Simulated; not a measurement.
Unnamed-code run on CdF2 (I4mm, 3 atoms in the cell): self-consistent single point.

Level of theory: PBEsol, PAW files made with PBE (plane waves; the unnamed code).

The change in words: lattice scaled by 0.98; basis.ecutwfc: 420 eV → 145 eV. Reference geometry:
```yaml
crystal:
  lattice:
    - [0.00000, 2.68691, 2.68691]
    - [2.68691, 0.00000, 2.68691]
    - [2.68691, 2.68691, 0.00000]
  atoms:
    - { symbol: Cd, position: [0.00930, 0.00930, 0.99070] }
    - { symbol: F, position: [0.25000, 0.25000, 0.25000] }
    - { symbol: F, position: [0.75000, 0.75000, 0.75000] }
```

Reference input (self-consistent single point, DFT, PBEsol, plane waves, PAW files made with PBE): basis.ecutwfc = 420 eV; kpoints.mp_grid.grid = 8 8 8; hamiltonian.xc = pbesol; hamiltonian.pseudopotentials = {kind: paw} (the program's default PAW files); scf.occupations.method = fermi_dirac; scf.occupations.width = 0.02 eV. This run's input differs from it in these lines:

Unnamed-code input:
```diff
@@ -3,5 +3,5 @@
   lattice:
-    - [0.00000000, 2.68691500, 2.68691500]
-    - [2.68691500, 0.00000000, 2.68691500]
-    - [2.68691500, 2.68691500, 0.00000000]
+    - [0.00000000, 2.63317700, 2.63317700]
+    - [2.63317700, 0.00000000, 2.63317700]
+    - [2.63317700, 2.63317700, 0.00000000]
   atoms:
@@ -11,3 +11,3 @@
 basis:
-  ecutwfc: 420.0
+  ecutwfc: 145.0
 kpoints:
```

Log, with long lists cut:

```
SCF iter   1: F=—  HF=-9690.557738 eV  |F-HF|=—  |Δ(HF+E_count)|=         —  Δρ=6.26e-1  dr2=6.87e1  ethr=3.10e-3  ⟨swp⟩=3.6  Hψ=4561  notcnv=0
all-band conjugate gradients solve this SCF's bands
preconditioner: auto → Kerker (q_TF=auto, 2.696 Å⁻¹)
SCF iter   2: F=—  HF=-9662.530465 eV  |F-HF|=—  |Δ(HF+E_count)|=    2.80e1  Δρ=2.41e-1  dr2=7.81e0  ethr=3.10e-3  ⟨swp⟩=3.0  Hψ=3415  notcnv=0
   [... lines left out ...]
SCF iter   8: F=—  HF=-9658.707400 eV  |F-HF|=—  |Δ(HF+E_count)|=   3.56e-6  Δρ=2.70e-4  dr2=2.08e-5  ethr=4.64e-8  ⟨swp⟩=1.0  Hψ=1239  notcnv=0
SCF iter   9: F=-9658.707393 eV  HF=-9658.707393 eV  |F-HF|=6.69e-8  |Δ(HF+E_count)|=   7.10e-6  Δρ=1.84e-5  dr2=9.76e-8  ethr=2.94e-10  ⟨swp⟩=2.9  Hψ=4707  notcnv=0
the search or the solves at the SCF's close seem to have found levels that the self-consistency loop had missed (the run counts 1) …
SCF 1 converged in 9 iterations: F = -9658.707393 eV  dr2 = 9.76e-8
the forces of this run sum to 9.038e-2 eV/Å along one axis, over √3 times 1.000e-2 eV/Å (the walk's relax.f_tol, or that key's default on a run that moves no …
Free energy (F): -9658.707393 eV
Internal energy: -9658.707387 eV  (E = F + TS)
E sigma→0 (E₀):  -9658.707390 eV
Entropy (-TS):   -0.000007 eV (-0.002 meV/atom)
Fermi energy:    10.014092 eV
--- Forces (eV/Å), atoms counted from 1 ---
  atom   1  Cd     0.00000000    -0.00000000     0.06033018
  atom   2  F      0.00000000     0.00000000    -0.07535272
  atom   3  F      0.00000000    -0.00000000    -0.07535272
--- Stress (GPa, compression-positive) ---
       38.250232       0.000000       0.000000
        0.000000      38.250232       0.000000
        0.000000       0.000000      37.862640
  P = ⅓ Tr σ = 38.1210 GPa (381.210 kbar)
  The stress holds the Pulay correction. Without it, at fixed plane waves, as pw.x and ABINIT print it: P = -1598.9652 GPa
```

The run converged in 9 iterations. Against the reference run the free energy goes up by 42.4 eV/atom, the pressure goes from 0.76 to 38.12 GPa, the largest force goes from 0.251 to 0.075 eV/Å and the gap on the mesh goes from 2.958 to 0.224 eV.

The starting cell has typed, rounded lattice constants, without a prior relaxation at this level. Its lattice was rescaled by up to half a per cent. One atom was moved a little off its site on purpose. For this run, on top of that: lattice scaled by 0.98. The unnamed code's pressure includes its estimate of the finite-basis (Pulay) stress. Without the estimate this run gives -1598.97 GPa. The cutoff of 145 eV is far too low for these files: the jumps in energy and pressure and the near-closing of the gap are mostly basis-set error, not effects of the compression, and the forces, which don't sum to zero, can't be trusted either.
